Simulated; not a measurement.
Defect: interstitial Be in 4H silicon carbide, charge state +2. The step: Be moves alone to another site; the atom moves 2.80 Å along (0.00, 0.00, 0.28) of the unit cell; the moving atom starts with neighbours 3 C at 1.83, C at 1.84; 3 Si at 2.29, 3 Si at 2.30 Å and ends with 3 C at 1.75; 3 Si at 2.18 Å. DFT values are from the program (plane-wave PAW, 420 eV unless said) in a cell of 72 host sites, spin-restricted, static, with no finite-size correction. The charge state is imposed; whether it is stable for some Fermi level was not computed. Sites that were not tried may lie lower. For the PBE band: the saddle point's order was not checked, and it lies on a symmetry element of the cell, where a band can be held.

| Level | Forward barrier (eV) | Cost of the band or of the saddle's single point |
|---|---|---|
| CHGNet universal potential (has no charge state), its own band | 1.44 | - |
| PBE, the Γ point alone, band relaxed | 2.55 | about 7 core-minutes (a rough figure) |
| PBE, a 2×2×2 k-point mesh shifted by half a step along c, same geometries | 2.47 | roughly 80 core-seconds |
| r2SCAN at 500 eV, the Γ point alone, same geometries | ___ | about 50 core-seconds (a rough figure) |

Problem. What belongs in the gaps?

Solution. 
- r2SCAN at 500 eV, the Γ point alone, same geometries, Forward barrier (eV): 2.68

The program is a code for electronic structure.
